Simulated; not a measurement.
The starting structures come from a database of crystals and need not be the phases stable at ambient conditions.

By PBEsol, the system below comes out a metal.

Number of open channels a spin (the run has no spin polarisation) at the Fermi level over the two-dimensional zone of ZrCu (Pm-3m, CsCl type, not sure to be the ambient phase, 2 atoms a cell, 17.2 Å³ an atom, -3 GPa at this level), current along the normal of (111), in fractions of the in-plane reciprocal vectors; no spin-orbit coupling.

Calculation: PBEsol (plane waves, PAW).

```
|666333553336666333333336|
|566653555356665353313353|
|336555555555563333100133|
|335555355535555333300033|
|333555335533555333310013|
|555533333533333555533133|
|355553333333333555533333|
|335555333333333555533353|
|333555533333333555533333|
|535533333356533333355356|
|666553333366663333355666|
|966555333356665333355566|
|666655333336666333335566|
|565355333333565333333553|
|333333555533333333555533|
|335333555533333333355553|
|333333555533333333335555|
|533133555533333533333555|
|331001333355533553355533|
|333000333355553555355553|
|333100133336555555555563|
|535331335356665355535666|
|663333333366663335533366|
|965333533356965333533356|
```
Scale: ten equal steps from 0 (start of '0') to 6 (end of '9'), in the order '0123456789'; x runs from -0.500 to 0.458, y from -0.500 (bottom) to 0.458 (top).

Q: The cell's area is 18.32 Å². Estimate the mean number of channels and the conductance per area of one spin.

A: Mean 2.51 channels, 2 % of the zone closed; G/A = 3.874 × 10⁻⁵ S × 2.51 / 18.32 Å² = 0.53 × 10¹⁵ S/m².
